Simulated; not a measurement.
We look at the energy of configuration A over configuration B. The value is E(A) − E(B).

Cell A: a slab of Cu (fcc, Fm-3m) cut along (100), 19 atoms, square cell of 5.13 Å (26.3 Å²), symmetry Cm within 0.02 Å, 8.1 Å thick under 16 Å of vacuum, in-plane vectors held at the crystal's; planes from bottom to top: Cu4 × 4 | C | HO, its two faces unlike (dipole correction applied); added, foreign or displaced atoms, above the top plane: COH (the H sits on O) bound through C to 4 Cu at 2.02–2.04 Å; spin state with PBE: run without spin, k-point mesh 9×9×1.
```
CELL_PARAMETERS angstrom
      5.13214     0.00000     0.00000
      0.00000     5.13214     0.00000
      0.00000     0.00000    24.14270
ATOMIC_POSITIONS crystal
  Cu 0.25051 0.25051 0.33365
  Cu 0.75047 0.25050 0.33314
  Cu 0.25050 0.75047 0.33314
  Cu 0.75048 0.75048 0.33199
  Cu 0.99723 0.99723 0.40588
  Cu 0.50354 0.99739 0.40587
  Cu 0.99739 0.50354 0.40587
  Cu 0.50380 0.50380 0.40597
  Cu 0.25030 0.25030 0.47678
  Cu 0.75079 0.25011 0.48148
  Cu 0.25011 0.75079 0.48148
  Cu 0.75086 0.75086 0.48511
  Cu 0.00529 0.00529 0.55763
  Cu 0.49952 0.00132 0.55730
  Cu 0.00132 0.49952 0.55730
  Cu 0.49588 0.49588 0.55669
  C  0.25136 0.25136 0.59638
  O  0.24474 0.24474 0.65344
  H  0.36986 0.36986 0.66832
```

Cell B: a slab of Cu (fcc, Fm-3m) cut along (100), 19 atoms, square cell of 5.13 Å (26.3 Å²), symmetry Cm within 0.02 Å, 7.9 Å thick under 16 Å of vacuum, in-plane vectors held at the crystal's; planes from bottom to top: Cu4 × 4 | CO | H, its two faces unlike (dipole correction applied); added, foreign or displaced atoms, above the top plane: CHO (formyl, the H sits on C) bound through C to 3 Cu at 1.95–2.43 Å and through O to another Cu; spin state with PBE: run without spin, k-point mesh 9×9×1.
```xyz
19
Lattice="5.1321 0.0000 0.0000 0.0000 5.1321 0.0000 0.0000 0.0000 23.3929" Properties=species:S:1:pos:R:3 pbc="T T T"
Cu     1.3251     1.3251     8.0184
Cu     3.8893     1.3243     8.0054
Cu     1.3243     3.8893     8.0054
Cu     3.8904     3.8904     7.9883
Cu     0.0341     0.0341     9.7673
Cu     2.6133     0.0284     9.7632
Cu     0.0284     2.6133     9.7632
Cu     2.6212     2.6212     9.7548
Cu     1.3361     1.3361    11.5213
Cu     3.8755     1.3241    11.5958
Cu     1.3241     3.8755    11.5958
Cu     3.8947     3.8947    11.6405
Cu     0.0543     0.0543    13.3924
Cu     2.5717     0.0348    13.3607
Cu     0.0348     2.5717    13.3607
Cu     2.6559     2.6559    13.4198
C      0.9266     0.9266    14.9069
H      0.4979     0.4979    15.8445
O      1.8150     1.8150    15.1222
```

Computed with an electronic-structure code (plane waves, PAW), its PAW set soft_1, cutoff 500 eV. The structures are at rest with PBE, within the held lattices; other levels are single points on them. Neutral cells; Fermi-Dirac smearing of at most 0.10 eV in the solids, energies taken to zero width. The lattices are those relaxed with PBE, so at other levels the solids can be strained. A dispersion term (D3(BJ), or D4 for r2SCAN) was computed beside these levels and is taken off wherever the name lacks it. Space groups of crystals are read within 0.01 Å. Nuclei at rest; no vibrational terms. Cells are local rest points, mostly with their start's symmetry. The d electrons get no Hubbard U. Values are for these cell sizes. Cell A has symmetry Cm within 0.02 Å and got no random move, so less symmetric positions, which may lie lower, weren't tried. Cell B has symmetry Cm within 0.02 Å and got no random move, so less symmetric positions, which may lie lower, weren't tried.

Estimate the value that r2SCAN returns for this input.

0.23 eV for A less B, so B lies lower.

The program is a code for electronic structure.
